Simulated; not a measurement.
# Several settings converged on a (001) slab of Ag (cut from a parent of space group no. 225; 4 atoms in the cell)

```
CELL_PARAMETERS angstrom
      2.90653     0.00000     0.00000
     -2.90653     2.90653     0.00000
      0.00000     0.00000    20.16570
ATOMIC_POSITIONS crystal
  Ag 0.00000 0.00000 0.44904
  Ag 0.00000 0.50000 0.34712
  Ag 0.00000 0.00000 0.65288
  Ag 0.00000 0.50000 0.55096
```

Base method: PBE (plane waves, PAW).

Base settings: basis.ecutwfc = 420 eV; kpoints.mp_grid.grid = 14 14 1; hamiltonian.xc = pbe; hamiltonian.pseudopotentials = {kind: paw} (the program's default PAW files); scf.occupations.method = fermi_dirac; scf.occupations.width = 0.1 eV.

The count of work is k-points × plane waves × bands × iterations; it is no time. Core times come from one kind of shared machine, to one figure; runs under 30 s give none.

**The vacuum**

The mesh stays at the base's, so the ladder's end is converged at best in this setting alone.

Only quantities that move along the ladder and can be compared are tabulated.

| vacuum between outermost atoms (Å) | free energy less the last step's (meV/atom) | largest difference of a force vector from the last step's (eV/Å) | count of work / last |
|---|---|---|---|
| 3.0 | -149.70 | 0.531 | 0.25 |
| 4.0 | -59.96 | 0.218 | 0.24 |
| 5.0 | -20.56 | 0.060 | 0.31 |
| 6.0 | -6.18 | 0.007 | 0.29 |
| 7.0 | -1.73 | 0.001 | 0.31 |
| 8.0 | -0.45 | 0.001 | 0.34 |
| 10.0 | -0.02 | 0.000 | 0.38 |
| 12.0 | 0.00 | 0.000 | 0.43 |
| 14.0 | 0.00 | 0.000 | 0.48 |
| 17.0 | 0.00 | 0.000 | 0.64 |
| 20.0 | 0.00 | 0.000 | 0.73 |
| 25.0 | 0.00 | 0.000 | 0.86 |
| 30.0 | 0.00 | 0.000 | 1.0 |

Smallest vacuum between outermost atoms (Å) that holds the forces within 0.02 eV/Å of the last step, with all finer ones: 6.0, at 0.29 of the last step's count of work; the step before is off by 0.060 eV/Å.

Smallest vacuum between outermost atoms (Å) that holds the free energy within 5 meV/atom of the last step, with all finer ones: 7.0, at 0.31 of the last step's count of work; the step before is off by 6.2 meV/atom.

**The depth of the slab**

On a (001) slab of Ag (cut from a parent of space group no. 225; 2 atoms in the cell), and deeper slabs.

Surface energy = (E_slab − N e_bulk)/2A, with e_bulk from the bulk crystal on its finest mesh (560 k-points); errors per atom of slab and bulk, whose meshes differ, grow with N.

The mesh stays at the base's, so the ladder's end is converged at best in this setting alone.

Only quantities that move along the ladder and can be compared are tabulated.

| atoms | unrelaxed surface energy (J/m²) | count of work / last | core time / last (rough) |
|---|---|---|---|
| 2 | 0.845 | 0.057 | – |
| 4 | 0.821 | 0.12 | – |
| 6 | 0.818 | 0.26 | – |
| 8 | 0.816 | 0.40 | – |
| 10 | 0.816 | 0.57 | 0.4 |
| 12 | 0.816 | 0.77 | 0.6 |
| 14 | 0.814 | 1.0 | 1 |

Smallest size that holds the unrelaxed surface energy within 0.02 J/m² of the last step, with all finer ones: 4, at 0.12 of the last step's count of work; the step before is off by 0.030 J/m².

On the base run: the starting cell has typed, rounded lattice constants, without a prior relaxation at this level. The slab is cut from that crystal, and its faces are unrelaxed. Its lattice was rescaled by up to half a per cent.

Keys are those of the program.
